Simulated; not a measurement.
A structure of PtS2 on HfS2 (HfS2 octahedral (1T); PtS2 octahedral (1T); the planes next to the gap being S below and S above; layers strained to one cell) off equilibrium:

```xyz
6
Lattice="3.6177 0.0000 0.0000 -1.8089 3.1330 0.0000 0.0000 0.0000 26.4600" Properties=species:S:1:pos:R:3 pbc="T T T"
S      1.8089     1.0443     9.0000
Hf     0.0000     0.0000    10.4500
S      0.0000     2.0887    11.9000
S      1.8089     1.0443    15.0000
Pt     0.0000     2.0887    16.2300
S      0.0000     0.0000    17.4600
```

The numbers are results of PBE (plane waves to 420 eV, PAW), not measurements. Spin–orbit coupling is left out. Its k-point mesh 9×9×1, Fermi–Dirac width 0.01 eV. A dipole correction is on.

Q: What forces act on the atoms (eV/Å, in the order given)?

A: 
| atom | Fx | Fy | Fz |
|---|---|---|---|
| S1 | 0.000 | 0.000 | -0.143 |
| Hf2 | 0.000 | 0.000 | -0.033 |
| S3 | 0.000 | 0.000 | 0.079 |
| S4 | 0.000 | 0.000 | 0.374 |
| Pt5 | 0.000 | 0.000 | 0.009 |
| S6 | 0.000 | 0.000 | -0.286 |
